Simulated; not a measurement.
The parent structure is PbTiO3 in the cubic perovskite structure (space group Pm-3m, No. 221).

```xyz
5
Lattice="3.9664 0.0000 0.0000 0.0000 3.9664 0.0000 0.0000 0.0000 3.9664" Properties=species:S:1:pos:R:3 pbc="T T T"
Pb     0.0000     0.0000     0.0000
Ti     1.9832     1.9832     1.9832
O      0.0000     1.9832     1.9832
O      1.9832     1.9832     0.0000
O      1.9832     0.0000     1.9832
```

Levels (PAW): PBE (420 eV, no spin-orbit coupling); r2SCAN (500 eV, no spin-orbit coupling).

The geometry is relaxed with PBE.

PBE band gap: 1.66 eV
PBE pressure: 0.01 GPa
PBE width of the top valence band: 1.20 eV

### Question
Predict the band gap, pressure and width of the top valence band from r2SCAN.

### Answer
The band gap grows by 0.29 eV to 1.95 eV; the pressure falls by 4.37 GPa (0.01 GPa → -4.36 GPa); the width of the top valence band grows by 0.03 eV to 1.23 eV.

Single points use the geometry relaxed with PBE. Their cutoffs differ, which shifts pressures a little. With Pb present, leaving out spin-orbit coupling can change the band edges. Stability against distortions was not tested. The final runs are not spin-polarised. Many cubic perovskites are stable only at high temperature; tilts and polar distortions were not tested. This is not the structure that PbTiO3 has at room temperature and ambient pressure.
